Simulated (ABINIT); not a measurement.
# A self-consistent single point of Mo6IrRu (Pm-3, 8 atoms in the cell) with ABINIT

Computed with LDA (PW92), norm-conserving pseudopotentials (PseudoDojo nc-sr-04 LDA standard) (plane waves; ABINIT).

The input file:

```
# Mo6IrRu, PseudoDojo nc-sr-04 LDA standard
pp_dirpath "./"
pseudos "Mo.upf, Ru.upf, Ir.upf"
acell 5.0779420000 5.0779420000 5.0779420000 Angstrom
rprim
         1.0000000000    0.0000000000    0.0000000000
         0.0000000000    1.0000000000    0.0000000000
         0.0000000000    0.0000000000    1.0000000000
natom 8
ntypat 3
znucl 42 44 77
typat 1 1 1 1 1 1 2 3
xred
         0.0000000000    0.5000000000    0.7507600000
         0.0000000000    0.5000000000    0.2492400000
         0.7507600000    0.0000000000    0.5000000000
         0.2492400000    0.0000000000    0.5000000000
         0.5000000000    0.7507600000    0.0000000000
         0.5000000000    0.2492400000    0.0000000000
         0.0000000000    0.0000000000    0.0000000000
         0.5000000000    0.5000000000    0.5000000000
ecut 88 Ry
occopt 7
tsmear 0.00999582
nband 73
kptopt 1
ngkpt 5 5 5
nshiftk 1
shiftk 0 0 0
nstep 60
toldfe 1.0e-09
prtwf 0
prtden 0
enunit 2
```

Output (repeated stretches shortened):

```
 Symmetries : space group Pm -3 (#200); Bravais cP (primitive cubic)

 -outvars: echo values of preprocessed input variables --------
            acell      9.5959196987E+00  9.5959196987E+00  9.5959196987E+00 Bohr
             ecut      4.40000000E+01 Hartree
           enunit           2
              ixc       -1012
         kptrlatt        5    0    0      0    5    0      0    0    5
          kptrlen      4.79795985E+01
            natom           8
            nband          73
            ngfft          60      60      60
             nkpt          11
            nstep          60
             nsym          24
           ntypat           3
           occopt           7
          spgroup         200
           toldfe      1.00000000E-09 Hartree
           tsmear      9.99582000E-03 Hartree
            typat      1  1  1  1  1  1  2  3
             xred      0.0000000000E+00  5.0000000000E-01  7.5076000000E-01
                       0.0000000000E+00  5.0000000000E-01  2.4924000000E-01
                       7.5076000000E-01  0.0000000000E+00  5.0000000000E-01
                       2.4924000000E-01  0.0000000000E+00  5.0000000000E-01
                       5.0000000000E-01  7.5076000000E-01  0.0000000000E+00
                       5.0000000000E-01  2.4924000000E-01  0.0000000000E+00
                       0.0000000000E+00  0.0000000000E+00  0.0000000000E+00
                       5.0000000000E-01  5.0000000000E-01  5.0000000000E-01
            znucl       42.00000   44.00000   77.00000

== DATASET  1 ==================================================================

 Real(R)+Recip(G) space primitive vectors, cartesian coordinates (Bohr,Bohr^-1):
 R(1)=  9.5959197  0.0000000  0.0000000  G(1)=  0.1042110  0.0000000  0.0000000
 R(2)=  0.0000000  9.5959197  0.0000000  G(2)=  0.0000000  0.1042110  0.0000000
 R(3)=  0.0000000  0.0000000  9.5959197  G(3)=  0.0000000  0.0000000  0.1042110
 Unit cell volume ucvol=  8.8360836E+02 bohr^3
 Angles (23,13,12)=  9.00000000E+01  9.00000000E+01  9.00000000E+01 degrees

 getcut: wavevector=  0.0000  0.0000  0.0000  ngfft=  60  60  60
         ecut(hartree)=     44.000   => boxcut(ratio)=   2.09398

12 -1012 2 -1 1602                            pspcod,pspxc,lmax,lloc,mmax
     nproj     2     2     2     0

12 -1012 2 -1 1548                            pspcod,pspxc,lmax,lloc,mmax
     nproj     2     2     2     0

12 -1012 3 -1 1296                            pspcod,pspxc,lmax,lloc,mmax
     nproj     2     2     2     2

   1.67434000E+04                                ecore*ucvol(ha*bohr**3)

_setup2: Arith. and geom. avg. npw (full set) are   12321.880   12321.875

--- !BeginCycle
solver: {iscf: 7, nstep: 60, nline: 4, wfoptalg: 0, }
tolerances: {toldfe: 1.00E-09, }
...

     iter   Etot(hartree)      deltaE(h)  residm     vres2
 ETOT  1  -637.44962748192    -6.374E+02 1.709E-01 3.494E+03
 ETOT  2  -633.51267829887     3.937E+00 3.771E-02 5.194E+04
 ETOT  3  -638.06314211501    -4.550E+00 9.664E-03 2.286E+03
 ETOT  4  -638.28754853818    -2.244E-01 2.713E-02 3.214E+01
 ETOT  5  -638.29129583574    -3.747E-03 5.536E-03 9.864E+00
 ETOT  6  -638.29067230747     6.235E-04 5.351E-03 1.341E+01
   [... 4 lines left out ...]
 ETOT 11  -638.29255223472    -1.724E-08 1.101E-03 4.510E-05
 ETOT 12  -638.29255224273    -8.003E-09 1.775E-03 3.362E-06
 ETOT 13  -638.29255224394    -1.214E-09 6.811E-04 1.255E-07
 ETOT 14  -638.29255224419    -2.473E-10 1.109E-03 1.784E-09
 ETOT 15  -638.29255224425    -5.639E-11 6.702E-04 3.721E-09

 At SCF step   15, etot is converged :
  for the second time, diff in etot=  5.639E-11 < toldfe=  1.000E-09

 Cartesian components of stress tensor (hartree/bohr^3)
  sigma(1 1)=  8.50516233E-04  sigma(3 2)=  0.00000000E+00
  sigma(2 2)=  8.50516233E-04  sigma(3 1)=  0.00000000E+00
  sigma(3 3)=  8.50516233E-04  sigma(2 1)=  0.00000000E+00

 ----iterations are completed or convergence reached----

 reduced coordinates (array xred) for    8 atoms
       0.000000000000      0.500000000000      0.750760000000
       0.000000000000      0.500000000000      0.249240000000
       0.750760000000      0.000000000000      0.500000000000
       0.249240000000      0.000000000000      0.500000000000
       0.500000000000      0.750760000000      0.000000000000
       0.500000000000      0.249240000000      0.000000000000
       0.000000000000      0.000000000000      0.000000000000
       0.500000000000      0.500000000000      0.500000000000
 cartesian forces (eV/Angstrom) at end:
    1      0.00000000000000    -0.00000000000000     0.03184794841021
    2     -0.00000000000000    -0.00000000000000    -0.03184794841021
    3      0.03184794841021     0.00000000000000    -0.00000000000000
    4     -0.03184794841021    -0.00000000000000    -0.00000000000000
    5     -0.00000000000000     0.03184794841021     0.00000000000000
    6     -0.00000000000000    -0.03184794841021    -0.00000000000000
    7     -0.00000000000000    -0.00000000000000    -0.00000000000000
    8     -0.00000000000000    -0.00000000000000    -0.00000000000000
 frms,max,avg= 1.5923974E-02 3.1847948E-02   0.000E+00  0.000E+00  0.000E+00 e/A
 length scales=  9.595919698678  9.595919698678  9.595919698678 bohr
              =  5.077942000000  5.077942000000  5.077942000000 angstroms
 Fermi (or HOMO) energy (hartree) =   0.56751   Average Vxc (hartree)=  -0.50179
 Eigenvalues (hartree) for nkpt=  11  k points:
 kpt#   1, nband= 73, wtk=  0.00800, kpt=  0.0000  0.0000  0.0000 (reduced coord)
  -2.83360   -2.09899   -1.67665   -1.67410   -1.67410   -1.66594   -1.66594   -1.66594
  -1.24206   -1.24206   -1.24206   -0.99828   -0.99828   -0.99828   -0.75318   -0.75318
  -0.74784   -0.72925   -0.72925   -0.72925   -0.71733   -0.71733   -0.71733   -0.71646
   [... 7 lines left out ...]
      occupation numbers for kpt#   1
   2.00000    2.00000    2.00000    2.00000    2.00000    2.00000    2.00000    2.00000
   2.00000    2.00000    2.00000    2.00000    2.00000    2.00000    2.00000    2.00000
   2.00000    2.00000    2.00000    2.00000    2.00000    2.00000    2.00000    2.00000
   [... 7 lines left out ...]
 prteigrs : prtvol=0 or 1, do not print more k-points.

 Fermi (or HOMO) energy (eV) =  15.44270   Average Vxc (eV)= -13.65438
 Eigenvalues (   eV  ) for nkpt=  11  k points:
 kpt#   1, nband= 73, wtk=  0.00800, kpt=  0.0000  0.0000  0.0000 (reduced coord)
 -77.10627  -57.11637  -45.62385  -45.55456  -45.55456  -45.33263  -45.33263  -45.33263
 -33.79806  -33.79806  -33.79806  -27.16446  -27.16446  -27.16446  -20.49504  -20.49504
 -20.34983  -19.84400  -19.84400  -19.84400  -19.51952  -19.51952  -19.51952  -19.49580
   [... 7 lines left out ...]
 prteigrs : prtvol=0 or 1, do not print more k-points.

--- !EnergyTerms
comment             : Components of total free energy in Hartree
kinetic             :  1.97055086222202E+02
hartree             :  9.08575678719767E+01
xc                  : -9.94992864158614E+01
Ewald energy        : -5.15350394419223E+02
psp_core            :  1.89488927941625E+01
local_psp           : -3.95301699544094E+02
non_local_psp       :  6.50115480422873E+01
internal            : -6.38278285448551E+02
'-kT*entropy'       : -1.42667956938720E-02
total_energy        : -6.38292552244245E+02
total_energy_eV     : -1.73688236540973E+04
band_energy         : -4.46700771091208E+01
...

-Cartesian components of stress tensor (GPa)         [Pressure= -2.5023E+01 GPa]
- sigma(1 1)=  2.50230473E+01  sigma(3 2)=  0.00000000E+00
- sigma(2 2)=  2.50230473E+01  sigma(3 1)=  0.00000000E+00
- sigma(3 3)=  2.50230473E+01  sigma(2 1)=  0.00000000E+00

 Calculation completed.
```

The run converged in 15 iterations.

The starting cell comes from a database of computed structures (which also holds hypothetical and non-ambient phases and stackings), without a prior relaxation at this level. Its lattice was rescaled by a random factor within 2.5 % of one. Spin polarisation is off. With a pressure of about -25 GPa the cell is away from its equilibrium volume at this level.

Cost on one core of a shared machine: roughly 9 min.
